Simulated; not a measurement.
Starting structure for a constructed model of the (110) surface of bcc Ta, a cell of two sites (a+b, b-a) surface alloy, Bi on one Ta site of the top plane (bottom of the slab: a bare face, its two planes held).

```yaml
crystal:
  lattice:
    - [1.91624, 2.70998, 0.00000]
    - [-3.83249, 2.70998, 0.00000]
    - [0.00000, 0.00000, 28.00000]
  atoms:
    - { symbol: Ta, position: [0.50000, 0.00000, 0.29163] }
    - { symbol: Ta, position: [0.00000, 0.50000, 0.29163] }
    - { symbol: Ta, position: [0.00000, 0.00000, 0.37545] }
    - { symbol: Ta, position: [0.50000, 0.50000, 0.37545] }
    - { symbol: Ta, position: [0.50000, 0.00000, 0.45927] }
    - { symbol: Ta, position: [0.00000, 0.50000, 0.45927] }
    - { symbol: Ta, position: [0.00000, 0.00000, 0.54309] }
    - { symbol: Ta, position: [0.50000, 0.50000, 0.54309] }
    - { symbol: Ta, position: [0.50000, 0.00000, 0.62691] }
    - { symbol: Ta, position: [0.00000, 0.50000, 0.62691] }
    - { symbol: Bi, position: [0.00000, 0.00000, 0.70837] }
    - { symbol: Ta, position: [0.50000, 0.50000, 0.70837] }
```

Method: PBE (plane waves to 420 eV, PAW).

Set-up: 12 atoms, 11.7 Å thick at the start; mesh 11x8x1; 0.1 eV smearing; dipole correction on; 4 atoms held, the rest relaxed; held to the start's symmetry, so lower structures may exist; no spin, no spin-orbit, no U. Held atoms (counted from 1): 1, 2, 3, 4.

Question: Which atoms move most when this structure relaxes, how far, and what energy is gained?

Answer: the energy falls by 0.69 eV. It is one candidate, not shown to be the stable structure of the face. Moves over a fifth of the largest (Å, atoms counted from 1):

| atom | Δx | Δy | Δz |
|---|---|---|---|
| Bi11 | 0.00 | 0.00 | 0.61 |
| Ta12 | 0.00 | 0.00 | -0.26 |

Path of the relaxation:

```
step  E − E_final (eV)  largest force component (eV/Å)
----  ----------------  ------------------------------
1                0.693                           2.408
2                0.241                           0.603
3                0.054                           0.431
4                0.004                           0.215
5                0.000                           0.052
6                0.000                           0.010
```
